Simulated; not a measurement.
Band offsets of ZnSe less BeTe at a (001) junction, both in the zinc blende type on the lattice of GaAs, with Te as the shared anion at both interfaces, from a 6/6 superlattice relaxed at PBE. Every level ran on that geometry; hybrids on coarser meshes.

Levels used, each named beside its values: PBE (plane waves to 420 eV, PAW); HSE06 (plane waves to 420 eV, PAW). Geometries and values that name no level are of the first. Spin–orbit coupling is left out; with elements this heavy it can move edges by tenths of an eV. Its k-point mesh 6×6×1, Fermi–Dirac width 0.01 eV. HSE06 ran on meshes of its own (5×5×4, 4×4×1); its edges and gaps are taken over the mesh and over extra points off it, mostly where PBE has its edges.

| level | valence offset (eV) | conduction offset (eV) | alignment |
|---|---|---|---|
| PBE | -0.57 | -1.31 | type II |
| HSE06 edges, PBE line-up | … | … | … |
| HSE06 | … | … | – |

Q: What belongs in the gaps?

A: 
- HSE06 edges, PBE line-up, valence offset (eV): -0.75
- HSE06 edges, PBE line-up, conduction offset (eV): -1.06
- HSE06 edges, PBE line-up, alignment: type II
- HSE06, valence offset (eV): -0.79
- HSE06, conduction offset (eV): -1.10

Against the last row, PBE's valence offset differs by +0.22 eV and its conduction offset by -0.21 eV (PBE less that row).
